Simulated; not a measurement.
```yaml
crystal:
  lattice:
    - [0.02258, 3.05545, 3.05545]
    - [3.05545, 0.02258, 3.05545]
    - [3.05545, 3.05545, 0.02258]
  atoms:
    - { symbol: Ga, position: [0.00055, 0.00055, 0.00055] }
    - { symbol: Sb, position: [0.24945, 0.24945, 0.24945] }
```

These are r2SCAN with spin-orbit coupling, rigid bands (plane waves, PAW) values and carry that method's errors. Condition of this run: biaxial stress in (111) of 0.9 GPa (compression positive) (the target of the relaxation). Geometry: cell and atoms relaxed with PBEsol, then loaded as said.

Task: Predict the hole conductivity mass at 300 K from the diagonal element of the conductivity along the Cartesian x axis (n e² τ/σ_xx).

Result: 0.23 mₑ, the same for y and z. The stress makes the tensor anisotropic: holes are heavier along [111] and lighter in the (111) plane.

Task: And the band gap?

Result: 0.33 eV at this level; semilocal functionals usually fall short of the measured gap.

Rigid bands, one relaxation time for all states, no polarons. Geometry: cell and atoms relaxed with PBEsol.
